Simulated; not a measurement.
## Migration barriers: interstitial As in silicon, charge state +1

Consider interstitial As in silicon, charge state +1. The numbers are results of PBE, PAW (plane waves to 420 eV), not measurements.

64-site cell at the relaxed PBE lattice, a 2×2×2 k-point mesh shifted by half a step, smearing 0.01 eV, spin-restricted, no finite-size correction. No zero-point or tunnelling terms. The charge state is imposed; whether it is stable for some Fermi level was not computed. Sites that were not tried may lie lower.

Barriers: single points on a 3×3×3 k-point mesh shifted by half a step at the bands' geometries.

```
Route                                       Start site over the lowest site run (eV)  Hop (Å)  Forward barrier (eV)  Backward barrier (eV)                   Neighbours at the start                          Neighbours at the saddle  Saddle order  Forward, on the band's own sampling (eV)
------------------------------------------  ----------------------------------------  -------  --------------------  ---------------------  ----------------------------------------  ------------------------------------------------  ------------  ----------------------------------------
a concerted move, in which Si travels most                                      0.07     1.48                  0.13                   0.21  As at 2.45; 2 Si at 2.35, 2 Si at 2.57 Å  As at 2.29; Si at 2.29, Si at 2.35, Si at 2.61 Å   not checked                                      0.13
```

Paths come from CI-NEB runs. The hop length and the neighbours in the table are those of the Si atom that travels most.   A further band (a direct jump of one As atom, 1.93 Å) gave 0.61 eV forward on its own sampling, 0.73 eV above the lowest site run, and 0.64 eV forward on the denser mesh; the order of its saddle was not checked either. 2 more band(s) gave no usable saddle point.

The whole set of runs took about 4 core-hours (a rough figure).
